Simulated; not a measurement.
Base system: Cu in the fcc (Cu type) structure (space group Fm-3m, No. 225; a = 3.5638 Å).

Structures relaxed with plane-wave PAW DFT at the PBEsol level (unnamed code 420 eV), no SOC.

Base:

Simulated powder pattern, Cu Kα1, λ = 1.54056 Å (kinematic, ideal powder, no thermal factors, no anomalous dispersion; the 14 strongest lines at most, above 2 %, up to 2θ = 90°):

| 2θ (°) | I/Imax (%) | hkl |
|---|---|---|
| 43.97 | 100 | (111) |
| 51.23 | 47 | (200) |
| 75.37 | 26 | (220) |

Modification: Ni replaces 75.0 % of the Cu, ordered in a cell of 4 atoms (starting symmetry Pmmm) and fully relaxed.

Starting cell:

```yaml
crystal:
  lattice:
    - [0.00000, -1.74429, -1.74429]
    - [-3.48859, 0.00000, 0.00000]
    - [0.00000, 3.48859, -3.48859]
  atoms:
    - { symbol: Ni, position: [0.00000, 0.00000, 0.00000] }
    - { symbol: Ni, position: [0.50000, 0.50000, 0.75000] }
    - { symbol: Ni, position: [0.00000, 0.00000, 0.50000] }
    - { symbol: Cu, position: [0.50000, 0.50000, 0.25000] }
```

After the change:

Simulated powder pattern, Cu Kα1, λ = 1.54056 Å (kinematic, ideal powder, no thermal factors, no anomalous dispersion; the 14 strongest lines at most, above 2 %, up to 2θ = 90°):

| 2θ (°) | I/Imax (%) | hkl |
|---|---|---|
| 44.98 | 100 | (012) |
| 45.03 | 100 | (110) |
| 52.41 | 62 | (102) |
| 52.56 | 31 | (020) |
| 77.21 | 8.8 | (004) |
| 77.36 | 8.8 | (200) |
| 77.41 | 35 | (122) |

The indices refer to each structure's own conventional cell; one index is shown for lines that coincide. The space group is now Pmmm (No. 47).

Other magnetic orders, which the real material may have, were not ruled out. These are small ordered cells, not random alloys; other orderings at the same x differ. No phonon test of stability was made. Spin-polarised in the final run: CuNi3; the other runs are not.
